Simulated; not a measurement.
A self-consistent single point of TiMo3 (Immm, 4 atoms in the cell) with the unnamed code.

Method of the run: PBEsol, PAW files made with PBE (plane waves; the unnamed code).

```
TiMo3
1.0
   -1.56346     2.18377     4.42093
    1.56346    -2.18377     4.42093
    1.56346     2.18377    -4.42093
Ti Mo
1 3
Direct
  0.50000   0.00000   0.50000
  0.75659   0.75659   0.00000
  0.24341   0.24341   0.00000
  0.00000   0.50000   0.50000
```

Reference input (self-consistent single point, DFT, LDA (PW92), plane waves, PAW files made with PBE): kpoints.mp_grid.grid = 7 7 7; hamiltonian.xc = lda; hamiltonian.pseudopotentials = {kind: paw} (an earlier, softer set of the program's PAW files); scf.occupations.method = fermi_dirac; scf.occupations.width = 0.1 eV. This run's input differs from it in these lines:

Unnamed-code input:
```diff
@@ -13,3 +13,3 @@
 hamiltonian:
-  xc: lda
+  xc: pbesol
   pseudopotentials: { paw: { folder: ./paw }, kind: paw }
```

The program printed (abridged):

```
SCF iter   1: F=—  HF=-17175.822152 eV  |F-HF|=—  |Δ(HF+E_count)|=         —  Δρ=2.59e-1  dr2=8.84e1  ethr=3.10e-3  ⟨swp⟩=4.5  Hψ=6904  notcnv=0
all-band conjugate gradients solve this SCF's bands
preconditioner: auto → Kerker (q_TF=auto, 2.678 Å⁻¹)
SCF iter   2: F=—  HF=-17169.431867 eV  |F-HF|=—  |Δ(HF+E_count)|=    6.39e0  Δρ=1.29e-1  dr2=2.29e1  ethr=3.10e-3  ⟨swp⟩=2.8  Hψ=4289  notcnv=0
   [... lines left out ...]
SCF iter   5: F=—  HF=-17167.044321 eV  |F-HF|=—  |Δ(HF+E_count)|=   1.04e-3  Δρ=7.56e-4  dr2=2.68e-4  ethr=1.05e-5  ⟨swp⟩=2.2  Hψ=3674  notcnv=0
SCF iter   6: F=—  HF=-17167.044320 eV  |F-HF|=—  |Δ(HF+E_count)|=   1.01e-6  Δρ=1.28e-4  dr2=8.43e-6  ethr=4.95e-7  ⟨swp⟩=2.2  Hψ=3128  notcnv=0
SCF iter   7: F=—  HF=-17167.044314 eV  |F-HF|=—  |Δ(HF+E_count)|=   5.58e-6  Δρ=3.50e-5  dr2=1.04e-6  ethr=1.56e-8  ⟨swp⟩=2.2  Hψ=3014  notcnv=0
SCF iter   8: F=-17167.044314 eV  HF=-17167.044314 eV  |F-HF|=5.39e-8  |Δ(HF+E_count)|=   1.24e-7  Δρ=1.01e-5  dr2=6.22e-8  ethr=1.85e-10  ⟨swp⟩=4.0  Hψ=7812  notcnv=0
SCF 1 converged in 8 iterations: F = -17167.044314 eV  dr2 = 6.22e-8
Free energy (F): -17167.044314 eV
Internal energy: -17166.962468 eV  (E = F + TS)
E sigma→0 (E₀):  -17167.003391 eV
Entropy (-TS):   -0.081846 eV (-20.461 meV/atom)
Fermi energy:    19.796527 eV
--- Forces (eV/Å), atoms counted from 1 ---
  atom   1  Ti     0.00000000     0.00000000     0.00000000
  atom   2  Mo     0.00000000     0.00000000    -0.15909260
  atom   3  Mo    -0.00000000    -0.00000000     0.15909260
  atom   4  Mo     0.00000000    -0.00000000     0.00000000
--- Stress (GPa, compression-positive) ---
        2.234407       0.000000       0.000000
        0.000000       3.473370      -0.000000
        0.000000      -0.000000       2.699202
  P = ⅓ Tr σ = 2.8023 GPa (28.023 kbar)
  The stress holds the Pulay correction. Without it, at fixed plane waves, as pw.x and ABINIT print it: P = 2.7724 GPa
```

The run converged in 8 iterations. Against the reference run the pressure goes from -2.33 to 2.80 GPa and the largest force goes from 0.150 to 0.159 eV/Å.

The starting cell comes from a database of computed structures (which also holds hypothetical and non-ambient phases and stackings), without a prior relaxation at this level. Its lattice was rescaled by a random factor within 2.5 % of one. Spin polarisation is off. The unnamed code's pressure includes its estimate of the finite-basis (Pulay) stress.
